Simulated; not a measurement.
Base system: GeSe in the GeS type structure (space group Pnma, No. 62; a = 10.520 Å, b = 3.824 Å, c = 4.143 Å; layered, stacked along the Cartesian x axis). Axes: x, y, z lie along a, b, c of the conventional cell.

It is then changed as follows: compressive biaxial strain of 2.51 % in the plane normal to [001], as in epitaxy on a mismatched substrate; the out-of-plane cell vector and the atoms relax.

Levels (PAW): PBEsol-D3(BJ) (420 eV, no spin-orbit coupling); r2SCAN (500 eV, without spin-orbit coupling).

The geometry is relaxed with PBEsol-D3(BJ).

| Item | Result |
|---|---|
| PBEsol-D3(BJ) smallest direct gap | 0.71 eV |
| PBEsol-D3(BJ) gap character | indirect, Γ–Z (67 % along) → Γ |
| PBEsol-D3(BJ) lowest conduction level above the VBM at special points | Γ 0.38 eV; Y 0.70 eV; Z 1.06 eV; U 1.06 eV |

Question: What does r2SCAN give at this geometry for the smallest direct gap, gap character and lowest conduction level above the VBM at special points?

Answer: The smallest direct gap increases by 0.19 eV, from 0.71 eV to 0.90 eV; the gap character stays indirect, Γ–Z (67 % along) → Γ; the lowest conduction level above the VBM at special points changes from Γ 0.38 eV; Y 0.70 eV; Z 1.06 eV; U 1.06 eV to Γ 0.58 eV; Y 1.01 eV; Z 1.33 eV; U 1.32 eV.

Single points use the geometry relaxed with PBEsol-D3(BJ). Stability against distortions was not tested. The zero or small gap of GeSe can change with the level of theory.
